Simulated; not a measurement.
Take SnS₂ in the CdI2 type structure (space group P-3m1, No. 164; layered, stacked along the Cartesian z axis) as the base.

```cif
data_S2Sn
_chemical_formula_sum 'Sn1 S2'
_space_group_name_H-M_alt 'P-3m1'
_space_group_IT_number 164
_space_group_name_Hall '-P 3 2"'
_cell_length_a 3.66087
_cell_length_b 3.66087
_cell_length_c 5.96417
_cell_angle_alpha 90.000
_cell_angle_beta 90.000
_cell_angle_gamma 120.000
loop_
_atom_site_label
_atom_site_type_symbol
_atom_site_symmetry_multiplicity
_atom_site_Wyckoff_symbol
_atom_site_fract_x
_atom_site_fract_y
_atom_site_fract_z
_atom_site_occupancy
Sn1 Sn 1 a 0.00000 0.00000 0.00000 1
S1 S 2 d 0.33333 0.66667 0.24555 1
```

Calculations: plane-wave PAW DFT at the r2SCAN+rVV10 level (unnamed code 500 eV), scalar-relativistic without spin-orbit coupling.

Base values:

| Quantity | Value |
|---|---|
| Band gap | 1.76 eV |
| Gap character | indirect, Γ → L–M (33 % along) |
| Smallest direct gap | 2.23 eV |

It is then changed as follows: the cell is scaled by 0.9829 in all directions; the atoms relax in the strained cell.

Problem. How does this affect the band gap, gap character and smallest direct gap?

Solution. The band gap rises by 0.018 eV (1.76 eV → 1.77 eV); the gap character changes from indirect, Γ → L–M (33 % along) to indirect, K–Γ (73 % along) → L–M (33 % along); the smallest direct gap goes up by 0.05 eV, from 2.23 eV to 2.28 eV.

Stability against distortions was not tested.
